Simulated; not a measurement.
# Defect calculation: Ga on the Pb site (Ga_Pb) in orthorhombic CsPbBr3

All values below come from PBE, PAW (plane waves to 420 eV). A supercell of 80 sites (2×1×2 repeats of a cell of 20 atoms) was used; the energies come from a 1×2×1 shifted sampling of its zone. Site at the start: the Pb site. Charged cells carry a point-charge image correction with potential alignment at far atoms. Dielectric constants: PBE linear response of the host. Host gap at this level: 2.13 eV. These values are not converged in cell size to better than tenths of an eV.  Spin–orbit coupling is left out, which matters for these heavy elements. Each state is the lowest found from its start.

Charges with a result: +1, 0, −1. Others weren't obtained, and one of them could lie lower, also by skipping a charge.

```
charge         moment (μB)  point group  largest move off a lattice site (Å)  image correction with alignment (eV)
------  ------------------  -----------  -----------------------------------  ------------------------------------
+1      not spin-polarised           C1                                 0.69                                 -0.03
0                      1.0           C1                                 0.34                                  0.00
−1      not spin-polarised           Ci                                 0.19                                  0.10
```

Point groups are those of the whole cell at tolerances of 0.03 and 0.1 Å ("near" where only the looser one holds); none is given for unsettled states.

Transition levels above the valence-band maximum: ε(+1/0) = 0.92 eV; ε(0/−1) = 0.37 eV. On the lower envelope of the bound states, inside the gap: (+1/−1) at 0.64 eV; the others aren't thermodynamic.

Flagged in the runs: a host whose relaxation on this sampling wasn't shown to rest, a strain field that reaches the edge of the cell.

All states together cost roughly 110 core-minutes.
